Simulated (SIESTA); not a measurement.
Band structure of V2AsC (P6_3/mmc, 8 atoms in the cell).

```yaml
crystal:
  lattice:
    - [3.11431, 0.00000, 0.00000]
    - [-1.55716, 2.69707, 0.00000]
    - [0.00000, 0.00000, 11.25159]
  atoms:
    - { symbol: V, position: [0.66667, 0.33333, 0.59191] }
    - { symbol: V, position: [0.33333, 0.66667, 0.40809] }
    - { symbol: V, position: [0.33333, 0.66667, 0.09191] }
    - { symbol: V, position: [0.66667, 0.33333, 0.90809] }
    - { symbol: As, position: [0.66667, 0.33333, 0.25000] }
    - { symbol: As, position: [0.33333, 0.66667, 0.75000] }
    - { symbol: C, position: [0.00000, 0.00000, 0.50000] }
    - { symbol: C, position: [0.00000, 0.00000, 0.00000] }
```

Method of the run: SIESTA 5.4.2 with LDA PW92, numerical atomic orbitals DZP, PseudoDojo LDA standard norm-conserving potentials (rewritten from UPF to PSML).

Settings: XC.functional = LDA; XC.authors = PW92; potentials = PseudoDojo LDA standard; PAO.BasisSize = DZP; PAO.EnergyShift = 0.01 Ry; MeshCutoff = 300 Ry; kgrid.MonkhorstPack = 9 9 2; OccupationFunction = FD; ElectronicTemperature = 1160.45 K; MaxSCFIterations = 150; SCF.Mixer.Method = Broyden; SCF.Mixer.Weight = 0.1; SCF.Mixer.History = 6; SCF.DM.Tolerance = 1.0E-04.

The starting cell comes from a database of computed structures (which also holds hypothetical and non-ambient phases and stackings), without a prior relaxation at this level. Spin polarisation is off, so a magnetic state, if there is one, cannot be reached. Values carry the incompleteness of an atom-centred basis.

Levels in eV from the Fermi level, bands 42 to 47:
```csv
point,42,43,44,45,46,47
Γ,-0.90,-0.74,-0.74,-0.49,-0.01,0.10
M,-2.25,-1.49,-0.38,0.64,0.77,0.91
K,-2.83,-1.43,-0.16,-0.16,0.07,0.42
A,-0.97,-0.38,-0.38,-0.38,-0.38,-0.18
L,-2.46,-1.05,-1.05,0.75,0.75,0.85
H,-3.27,-0.77,-0.77,-0.22,-0.22,0.58
```

Bands cross the Fermi level along this path, so the cell is metallic at this level.

Higher empty bands are left out: an atom-centred basis made for the valence describes them poorly.
